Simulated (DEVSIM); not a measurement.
System: abrupt In0.49Ga0.51P p-n junction, at 500 K.

Layer 1 from the left is In0.49Ga0.51P, thickness (μm) 15.0, Na (cm⁻³) 1e17, τn (s) 6.8e-9, τp (s) 6.8e-9. Layer 2 from the left is In0.49Ga0.51P, thickness (μm) 2.30, Nd (cm⁻³) 1.4e16, τn (s) 6.8e-9, τp (s) 6.8e-9.

Left contact: ohmic. Right contact: ohmic. Voltage is applied to the left contact. Recombination: SRH at mid-gap, Auger. Mobility is μmin + (μ − μmin)/(1 + (N/Nref)^α).

Constants are typed, rounded textbook-type inputs, not results; the design itself was drawn at random and stands for no fabricated device. Values at 300 K; Nc and Nv go as T^1.5, mobilities as T to minus their exponent, the gap by Varshni's rule with the affinity fixed.

In0.49Ga0.51P: gap (eV) 1.89, affinity (eV) 4, permittivity 11.8, Nc (cm⁻³) 9e17, Nv (cm⁻³) 1.3e19, μn (cm²/Vs) 1500, μp (cm²/Vs) 80, μn,min 400, μp,min 15, Nref,n 2e16, Nref,p 1.5e17, αn 0.7, αp 0.8, T exponent of μn 1.66, T exponent of μp 2, Cn (cm⁶/s) 3e-30, Cp (cm⁶/s) 3e-30, Varshni α (eV/K) 0.0005, Varshni β (K) 250.

Model (solved in DEVSIM): 1D drift-diffusion, Boltzmann statistics, complete ionisation; no tunnelling, impact ionisation, image-force lowering or self-heating.

What does the simulation give for the potential step across the device at zero bias, the dark forward voltage at 100 A/cm²?

potential step across the device at zero bias 1.350 V; dark forward voltage at 100 A/cm² 1.603 V.
